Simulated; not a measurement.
# SnS2 with two functionals, biaxial strain −2.00 %, plane normal [001], relaxed out of plane

Take SnS2 in the CdI2 type structure (space group P-3m1, No. 164; a = 3.6694 Å, c = 5.8062 Å; layered, stacked along the Cartesian z axis) as the base. Axes: x lies along a and z along c of the hexagonal cell.

(Cell as relaxed with PBE-D3(BJ).)

Levels (PAW): PBE-D3(BJ) (420 eV, without spin-orbit coupling); r2SCAN+rVV10 (500 eV, spin-orbit coupling left out).

Each level relaxes its own structure.

```tsv
base	PBE-D3(BJ)	r2SCAN+rVV10
volume per atom	22.57 Å³	23.07 Å³
lattice parameter a	3.669 Å	3.661 Å
band gap	1.27 eV	1.76 eV
```

One thing is altered: compressive biaxial strain of 2.00 % in the plane normal to [001], as in epitaxy on a mismatched substrate; the out-of-plane cell vector and the atoms relax.

| quantity | PBE-D3(BJ) | r2SCAN+rVV10 |
|---|---|---|
| pressure (mean of the normal stresses, compression positive) | 2.13 GPa | … |
| shift of the gap caused by the change | +0.15 eV | … |
| ratio −ε⊥/ε∥ | 0.84 | … |
| smallest direct gap | 1.90 eV | … |

Q: Predict the r2SCAN+rVV10 column.

A: 
- pressure (mean of the normal stresses, compression positive), r2SCAN+rVV10: 2.36 GPa
- shift of the gap caused by the change, r2SCAN+rVV10: +0.04 eV
- ratio −ε⊥/ε∥, r2SCAN+rVV10: 0.77
- smallest direct gap, r2SCAN+rVV10: 2.24 eV

PBE-D3(BJ)'s pressure lies 0.23 GPa below r2SCAN+rVV10's; PBE-D3(BJ)'s shift of the gap caused by the change lies 0.105 eV above r2SCAN+rVV10's; PBE-D3(BJ)'s ratio −ε⊥/ε∥ lies 0.07 above r2SCAN+rVV10's; PBE-D3(BJ)'s smallest direct gap lies 0.34 eV below r2SCAN+rVV10's. Neither level is exact; r2SCAN+rVV10 is the comparison here, not a measurement.

Whether these cells are dynamically stable was not tested.
